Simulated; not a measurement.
Take GaSb in the zinc blende structure (space group F-43m, No. 216; a = 6.132 Å) as the base.

Structures relaxed with Kohn–Sham DFT with the r2SCAN functional, run with PAW and 500 eV plane waves, spin-orbit coupling left out.

Base:

Simulated powder pattern, Cu Kα1, λ = 1.54056 Å (kinematic, ideal powder, no thermal factors, no anomalous dispersion; the 14 strongest lines at most, above 2 %, up to 2θ = 90°):

```tsv
2θ (°)	I/Imax (%)	hkl
25.13	100	(111)
29.10	5.8	(200)
41.62	73	(220)
49.24	47	(311)
60.32	12	(400)
66.39	19	(331)
68.35	2.0	(420)
75.96	24	(422)
81.49	14	(511)
```

Perturbation: the cell is scaled by 0.9800 in all directions; the atoms relax in the strained cell.

After the change:

Simulated powder pattern, Cu Kα1, λ = 1.54056 Å (kinematic, ideal powder, no thermal factors, no anomalous dispersion; the 14 strongest lines at most, above 2 %, up to 2θ = 90°):

| 2θ (°) | I/Imax (%) | hkl |
|---|---|---|
| 25.65 | 100 | (111) |
| 29.71 | 5.8 | (200) |
| 42.51 | 73 | (220) |
| 50.31 | 47 | (311) |
| 61.69 | 12 | (400) |
| 67.93 | 19 | (331) |
| 69.95 | 2.0 | (420) |
| 77.79 | 24 | (422) |
| 83.52 | 14 | (333) |

The indices refer to the base's conventional cell; one index is shown for lines that coincide.

Stability against distortions was not tested.
